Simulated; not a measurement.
Substrate model: beta-cristobalite SiO2(111) with single silanols, 2x2 cell, lowest Si atoms H-capped and held; cell 10.3 x 10.3 Å at 60°; in-plane lattice constant set by hand; about 7 Å thick over the host's atoms, 24 atoms held. These are PBE-D3(BJ) (plane waves to 420 eV, PAW) values and carry that method's errors. k mesh 1 x 1 x 1. The slab states were run without spin polarisation. A thicker slab or a larger cell can move such energies by a tenth of an eV or more; a denser k mesh hardly changes them here. Barriers come from a climbing-image nudged elastic band between relaxed ends, or a saddle search from its top (force threshold 0.05 eV/Å), without zero-point or thermal terms. The saddle order is not shown. The ends were relaxed from one prepared geometry each.

Step: H2O attacks the fragment of BH3 (once exchanged) and H2 forms, starting from the surface left by an earlier step (BH3 exchanges a ligand with a surface O-H group and H2 forms), after H2 has left.

Start:

```
atom   x (Å)  y (Å)   z (Å)
-----  -----  -----  ------
O(50)  7.494  3.979   9.223
B(a0)  6.442  3.877  10.215
H(a2)  5.858  4.922  10.454
H(a3)  6.771  3.211  11.173
O(b0)  5.206  2.990   9.500
H(b1)  5.132  2.030   9.697
H(b2)  4.306  3.405   9.525
```

End:

```csv
atom,x (Å),y (Å),z (Å)
O(50),7.482,4.167,9.248
B(a0),6.373,3.809,9.976
H(a2),6.389,3.939,11.173
H(a3),7.681,0.671,10.431
O(b0),5.293,3.318,9.303
H(b1),7.288,0.992,10.988
H(b2),4.437,3.327,9.769
```

Q: Give the geometry at the top of the path.

A: 
```csv
atom,x (Å),y (Å),z (Å)
O(50),7.54,4.14,9.24
B(a0),6.46,3.82,10.09
H(a2),6.11,4.61,10.92
H(a3),6.78,2.67,10.79
O(b0),5.28,3.12,9.34
H(b1),5.92,2.49,10.24
H(b2),4.39,3.49,9.55
```
It lies 1.12 eV over the start.

Here BH3 is the monomer. The cristobalite slab is an idealised model of a hydroxylated silica surface, not a relaxed bulk phase.
